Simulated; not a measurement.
Start of a relaxation of (CdSe)15/(CdTe)1 zinc blende (001) superlattice on CdTe (CdSe held in this type, which need not be the stable form):

```
CELL_PARAMETERS angstrom
      4.67978     0.00000     0.00000
      0.00000     4.67978     0.00000
      0.00000     0.00000    47.70576
ATOMIC_POSITIONS crystal
  Cd 0.00000 0.00000 0.00000
  Se 0.50000 0.00000 0.03102
  Cd 0.50000 0.50000 0.06204
  Se 0.00000 0.50000 0.09307
  Cd 0.00000 0.00000 0.12409
  Se 0.50000 0.00000 0.15511
  Cd 0.50000 0.50000 0.18613
  Se 0.00000 0.50000 0.21715
  Cd 0.00000 0.00000 0.24817
  Se 0.50000 0.00000 0.27920
  Cd 0.50000 0.50000 0.31022
  Se 0.00000 0.50000 0.34124
  Cd 0.00000 0.00000 0.37226
  Se 0.50000 0.00000 0.40328
  Cd 0.50000 0.50000 0.43431
  Se 0.00000 0.50000 0.46533
  Cd 0.00000 0.00000 0.49635
  Se 0.50000 0.00000 0.52737
  Cd 0.50000 0.50000 0.55839
  Se 0.00000 0.50000 0.58941
  Cd 0.00000 0.00000 0.62044
  Se 0.50000 0.00000 0.65146
  Cd 0.50000 0.50000 0.68248
  Se 0.00000 0.50000 0.71350
  Cd 0.00000 0.00000 0.74452
  Se 0.50000 0.00000 0.77555
  Cd 0.50000 0.50000 0.80657
  Se 0.00000 0.50000 0.83759
  Cd 0.00000 0.00000 0.86861
  Se 0.50000 0.00000 0.89963
  Cd 0.50000 0.50000 0.93066
  Te 0.00000 0.50000 0.96533
```

The numbers are results of PBE (plane waves to 420 eV, PAW), not measurements. No spin–orbit coupling. Its k-point mesh 5×5×1, Fermi–Dirac width 0.01 eV.

Held fixed: cell quantities a, b, angles; free forces relaxed under 0.02 eV/Å.

Task: What does it relax into, and how much energy is released?

Result: The energy falls by 0.365 eV, and the end has space group P-4m2, which the start had and the run cannot lower.

```
CELL_PARAMETERS angstrom
      4.67978     0.00000     0.00000
      0.00000     4.67978     0.00000
      0.00000     0.00000    45.07132
ATOMIC_POSITIONS crystal
  Cd 0.00000 0.00000 0.00152
  Se 0.50000 0.00000 0.03280
  Cd 0.50000 0.50000 0.06388
  Se 0.00000 0.50000 0.09473
  Cd 0.00000 0.00000 0.12552
  Se 0.50000 0.00000 0.15629
  Cd 0.50000 0.50000 0.18708
  Se 0.00000 0.50000 0.21790
  Cd 0.00000 0.00000 0.24876
  Se 0.50000 0.00000 0.27964
  Cd 0.50000 0.50000 0.31056
  Se 0.00000 0.50000 0.34148
  Cd 0.00000 0.00000 0.37244
  Se 0.50000 0.00000 0.40339
  Cd 0.50000 0.50000 0.43436
  Se 0.00000 0.50000 0.46533
  Cd 0.00000 0.00000 0.49630
  Se 0.50000 0.00000 0.52726
  Cd 0.50000 0.50000 0.55822
  Se 0.00000 0.50000 0.58917
  Cd 0.00000 0.00000 0.62010
  Se 0.50000 0.00000 0.65102
  Cd 0.50000 0.50000 0.68190
  Se 0.00000 0.50000 0.71276
  Cd 0.00000 0.00000 0.74357
  Se 0.50000 0.00000 0.77437
  Cd 0.50000 0.50000 0.80513
  Se 0.00000 0.50000 0.83592
  Cd 0.00000 0.00000 0.86677
  Se 0.50000 0.00000 0.89786
  Cd 0.50000 0.50000 0.92913
  Te 0.00000 0.50000 0.96533
```
